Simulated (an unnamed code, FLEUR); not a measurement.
An unnamed-code input for a self-consistent single point of BaP2Os2 (I4/mmm, 5 atoms in the cell) (DFT, PBEsol, plane waves, PAW files made with PBE):

Unnamed-code input:
```yaml
# Ba(POs)2
crystal:
  lattice:
    - [-2.029530, 2.029530, 6.163535]
    - [2.029530, -2.029530, 6.163535]
    - [2.029530, 2.029530, -6.163535]
  atoms:
    - { symbol: Ba, position: [0.000000, 0.000000, 0.000000] }
    - { symbol: P, position: [0.657080, 0.657080, 0.000000] }
    - { symbol: P, position: [0.342920, 0.342920, 0.000000] }
    - { symbol: Os, position: [0.250000, 0.750000, 0.500000] }
    - { symbol: Os, position: [0.750000, 0.250000, 0.500000] }
kpoints:
  mp_grid: { grid: [7, 7, 7] }
hamiltonian:
  xc: pbesol
  pseudopotentials: { paw: { folder: ./paw }, kind: paw }
scf:
  occupations: { method: fermi_dirac, width: 0.0037 Ry }
output:
  forces: true
  eigenvalues: true
  stress: true
```

### Question
Translate this input to FLEUR.

### Answer
One input that does it (others would too):

Input of the input generator:

```
Ba(POs)2
&input film=f /
-0.2985017808 0.2985017808 0.9065281980
0.2985017808 -0.2985017808 0.9065281980
0.2985017808 0.2985017808 -0.9065281980
12.8483516958
1.0 1.0 1.0

5
56 0.0000000000 0.0000000000 0.0000000000
15 0.6570800000 0.6570800000 0.0000000000
15 0.3429200000 0.3429200000 0.0000000000
76 0.2500000000 0.7500000000 0.5000000000
76 0.7500000000 0.2500000000 0.5000000000

&comp jspins=1 /
&exco xctyp='PBEs' /
&kpt div1=7 div2=7 div3=7 /
&end /
```

```xml
<?xml version="1.0" encoding="UTF-8" standalone="no"?>
<fleurInput fleurInputVersion="0.39">
   <comment>
      Ba(POs)2                                                                                            
   </comment>
   <calculationSetup>
      <cutoffs Kmax="4.0" Gmax="12.0" GmaxXC="12.0" numbands="0"/>
      <scfLoop itmax="100" minDistance="0.00001" maxIterBroyd="99" imix="Anderson" alpha="0.05" precondParam="0.0" spinf="2.0"/>
      <coreElectrons ctail="T" frcor="F" kcrel="0" coretail_lmax="0"/>
      <xcFunctional name="PBEs" relativisticCorrections="F"/>
      <magnetism jspins="1"/>
      <soc l_soc="F" theta="0.0" phi="0.0" spav="F"/>
      <expertModes spex="0" secvar="F"/>
      <geometryOptimization l_f="T" forcealpha="1.0" forcemix="BFGS" epsdisp="0.00001" epsforce="0.00001"/>
      <ldaU l_linMix="F" mixParam="0.05" spinf="1.0"/>
   </calculationSetup>
   <cell>
      <bzIntegration valenceElectrons="48.0" mode="hist" fermiSmearingEnergy="0.00183747">
         <kPointListSelection listName="default-1"/>
         <!-- k-points included here -->
         <xi:include xmlns:xi="http://www.w3.org/2001/XInclude" href="kpts.xml"> </xi:include>
      </bzIntegration>
      <!-- symmetry operations included here -->
      <xi:include xmlns:xi="http://www.w3.org/2001/XInclude" href="sym.xml"> </xi:include>
      <bulkLattice scale="1.0">
         <bravaisMatrix>
            <row-1>   -3.8352558615410000     3.8352558615410000    11.6473931100638168</row-1>
            <row-2>    3.8352558615410000    -3.8352558615410000    11.6473931100638168</row-2>
            <row-3>    3.8352558615410000     3.8352558615410000   -11.6473931100638168</row-3>
         </bravaisMatrix>
      </bulkLattice>
   </cell>
   <atomSpecies>
      <species name="Barium (Ba)" element="Ba" atomicNumber="56">
         <mtSphere radius="2.68" gridPoints="925" logIncrement="0.014"/>
         <atomicCutoffs lmax="10" lnonsphr="8"/>
         <electronConfig flipSpins="F">
            <coreConfig>(1s1/2) (2s1/2) (2p1/2) (2p3/2) (3s1/2) (3p1/2) (3p3/2) (4s1/2) (3d3/2) (3d5/2) (4p1/2) (4p3/2) (4d3/2) (4d5/2)</coreConfig>
            <valenceConfig>(5s1/2) (5p1/2) (5p3/2) (6s1/2)</valenceConfig>
         </electronConfig>
         <energyParameters s="6" p="6" d="5" f="4"/>
         <lo type="SCLO" l="0" n="5" eDeriv="0"/>
         <lo type="SCLO" l="1" n="5" eDeriv="0"/>
      </species>
      <species name="Phosphorous (P)" element="P" atomicNumber="15">
         <mtSphere radius="1.62" gridPoints="559" logIncrement="0.02"/>
         <atomicCutoffs lmax="6" lnonsphr="4"/>
         <electronConfig flipSpins="F">
            <coreConfig>(1s1/2) (2s1/2) (2p1/2) (2p3/2)</coreConfig>
            <valenceConfig>(3s1/2) (3p1/2) (3p3/2)</valenceConfig>
            <stateOccupation state="(3p1/2)" spinUp="0.5" spinDown="0.5"/>
            <stateOccupation state="(3p3/2)" spinUp="1.0" spinDown="1.0"/>
         </electronConfig>
         <energyParameters s="3" p="3" d="3" f="4"/>
      </species>
      <species name="Osmium (Os)" element="Os" atomicNumber="76">
         <mtSphere radius="2.49" gridPoints="859" logIncrement="0.016"/>
         <atomicCutoffs lmax="10" lnonsphr="8"/>
         <electronConfig flipSpins="F">
            <coreConfig>(1s1/2) (2s1/2) (2p1/2) (2p3/2) (3s1/2) (3p1/2) (3p3/2) (4s1/2) (3d3/2) (3d5/2) (4p1/2) (4p3/2) (5s1/2) (4d3/2) (4d5/2) (4f5/2) (4f7/2)</coreConfig>
            <valenceConfig>(5p1/2) (5p3/2) (6s1/2) (5d3/2) (5d5/2)</valenceConfig>
            <stateOccupation state="(5d3/2)" spinUp="1.2" spinDown="1.2"/>
            <stateOccupation state="(5d5/2)" spinUp="1.8" spinDown="1.8"/>
         </electronConfig>
         <energyParameters s="6" p="6" d="5" f="5"/>
         <lo type="SCLO" l="1" n="5" eDeriv="0"/>
      </species>
   </atomSpecies>
   <atomGroups>
      <atomGroup species="Barium (Ba)">
         <relPos label="                   1">.0000000000 .0000000000 .0000000000</relPos>
         <force calculate="T" relaxXYZ="TTT"/>
      </atomGroup>
      <atomGroup species="Phosphorous (P)">
         <relPos label="                   2">-.3429200000 -.3429200000 .0000000000</relPos>
         <relPos label="                   3">.3429200000 .3429200000 .0000000000</relPos>
         <force calculate="T" relaxXYZ="TTT"/>
      </atomGroup>
      <atomGroup species="Osmium (Os)">
         <relPos label="                   4">1.000/4.000 -1.000/4.000 1.000/2.000</relPos>
         <relPos label="                   5">-1.000/4.000 1.000/4.000 1.000/2.000</relPos>
         <force calculate="T" relaxXYZ="TTT"/>
      </atomGroup>
   </atomGroups>
   <output dos="F" band="F" slice="F">
      <checks vchk="F" cdinf="F"/>
      <bandDOS minEnergy="-.5*Htr" maxEnergy="0.5*Htr" sigma="0.015" storeEVData="T"/>
      <vacuumDOS vacdos="F" integ="F" star="F" nstars="0" locx1="0.0" locy1="0.0" locx2="0.0" locy2="0.0" nstm="0" tworkf="0.0"/>
      <unfoldingBand unfoldBand="F" supercellX="1" supercellY="1" supercellZ="1"/>
      <plotting iplot="0" polar="F">
         <plot TwoD="T" vec1="  1.0  0.0  0.0" vec2="  0.0  1.0  0.0" vec3="  0.0  0.0  1.0" zero="  0.0  0.0  0.0" file="plot"/>
      </plotting>
      <chargeDensitySlicing numkpt="0" minEigenval="0.0" maxEigenval="0.0" nnne="0" pallst="F"/>
      <specialOutput eonly="F"/>
      <magneticCircularDichroism mcd="F" energyLo="-10.0" energyUp="0.0"/>
   </output>
  <!-- We include the file relax.xml here to enable relaxations (see documentation) -->
  <xi:include xmlns:xi="http://www.w3.org/2001/XInclude" href="relax.xml"> <xi:fallback/> </xi:include>
</fleurInput>
```

Basis settings and potentials, where a program has them, do not carry over. Nor does the request for the stress: this FLEUR input gives forces only. This input uses DFT, PBEsol, all-electron FLAPW (FLEUR), scalar-relativistic valence. The width in Ry is rounded to four decimals.

The starting cell comes from a database of computed structures (which also holds hypothetical and non-ambient phases and stackings), without a prior relaxation at this level.
